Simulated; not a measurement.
The parent structure is GaN in the zinc blende structure (space group F-43m, No. 216).

```
CELL_PARAMETERS angstrom
      0.00000     2.27440     2.27440
      2.27440     0.00000     2.27440
      2.27440     2.27440     0.00000
ATOMIC_POSITIONS crystal
  N  0.75000 0.75000 0.75000
  Ga 0.00000 0.00000 0.00000
```

Cartesian axes are those of the cell as printed.

Levels (PAW, earlier PAW set): PBE (420 eV, no spin-orbit coupling); r2SCAN (500 eV, spin-orbit coupling left out).

Its gap is 1.54 eV with PBE and 1.94 eV with r2SCAN.

Modification: the cell is stretched by 1.91 % along x with no lateral relaxation, atoms relaxed at fixed cell.

With PBE the gap becomes 1.39 eV.

Question: If the r2SCAN correction stayed the same, what would the r2SCAN gap be, and what does the r2SCAN run give?

Answer: A rigid correction of +0.40 eV gives 1.79 eV. The r2SCAN run gives 1.78 eV, so the two effects roughly add.

Single points use the geometry relaxed with PBE. The cells carry an imposed strain or load. Whether these cells are dynamically stable was not tested. This is not the structure that GaN has at room temperature and ambient pressure.
